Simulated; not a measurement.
Consider the following.

```
CELL_PARAMETERS angstrom
      0.03523     2.97364     2.90025
      2.97364     0.03523     2.90025
      3.00887     3.00887     0.00000
ATOMIC_POSITIONS crystal
  In 0.00202 0.00202 0.99798
  P  0.24798 0.24798 0.25202
```

Method: PBEsol with spin-orbit coupling, rigid bands (plane waves, PAW). Condition of this run: uniaxial stress along [110] of -2 GPa (compression positive) (the target of the relaxation). Cell: cell and atoms relaxed with PBEsol, then loaded as said.

Q: What conductivity effective mass do dilute electrons have at 300 K?

A: 0.054 (x), 0.054 (y), 0.048 (z) mₑ.

Q: What conductivity effective mass do dilute holes have at 300 K?

A: 0.51 (x), 0.51 (y), 0.40 (z) mₑ, from the diagonal of the conductivity tensor. The equal x and y values don't mean that the xy plane is isotropic: the tensor also has a sizeable xy part, which makes holes heavier along the stress axis [110] and lighter at right angles to it in that plane.

Q: And the band gap?

A: 0.42 eV at this level; semilocal functionals usually fall short of the measured gap.

Rigid bands, one relaxation time for all states, no polarons.
